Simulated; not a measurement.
Structures of equal composition on the (000-1) surface of 4H silicon carbide (C plane on top): (√3x√3)R30° Au adatom at H3; (√3x√3)R30° Au adatom at T4. The slabs share one bottom face, and each structure is named by its start. These are constructed structures in small cells; real faces may alloy, dewet or reconstruct in larger ones, and not all known structures of the face are among them. Slabs of about 11 Å, Fermi-Dirac smearing of 0.025 eV. Bottom of the slabs: H caps. Relaxed from the named starts with such symmetry as they have, on meshes of like density; energies extrapolated to zero smearing; spin only where a row says so; no spin-orbit coupling, no U. Brackets mark spin-polarised runs, whose order is one that fits the cell. Where a second, spin-polarised start was run, the lower counts.

Computed with r2SCAN, at the PBE geometry (plane waves to 500 eV, PAW).

Q: Put the candidates in order of energy per 1x1 cell, lowest first, for r2SCAN, at the PBE geometry.

A: (√3x√3)R30° Au adatom at H3 (0.000 eV, no gap on the mesh), (√3x√3)R30° Au adatom at T4 (0.027 eV, no gap on the mesh)
